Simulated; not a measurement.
The reference is La2O3 (space group P-3m1, No. 164; a = 3.9404 Å, c = 6.1880 Å).

Calculations: unnamed code, PBE, PAW, cutoff 420 eV, no spin polarisation, no spin-orbit coupling.

Before the change:

```
Property                               Result
----------------------------  ---------------
Gap character                 indirect, L → M
Gap between the host's bands          3.83 eV
```

Now apply this change: 0.250 holes added to each cell, a density of 3.0×10^21 cm⁻³, with a uniform compensating background at fixed cell with the atoms relaxed, and a 300 K Fermi–Dirac width.

Q: Estimate the effect on the Fermi level from band edge, gap character and gap between the host's bands.

A: The Fermi level relative to the doped band's edge (positive inside the band; to 0.05 eV) is +0.05 eV; the gap character goes from indirect, L → M to indirect, H–A (21 % along) → M; the gap between the host's bands goes up by 0.16 eV to 3.99 eV.

Carriers are added with a uniform compensating background; total energy and stress of such cells depend on the potential's zero and are not compared; many-body gap narrowing is missing at this level. Spin-polarised or localised holes were not tried. Whether these cells are dynamically stable was not tested.
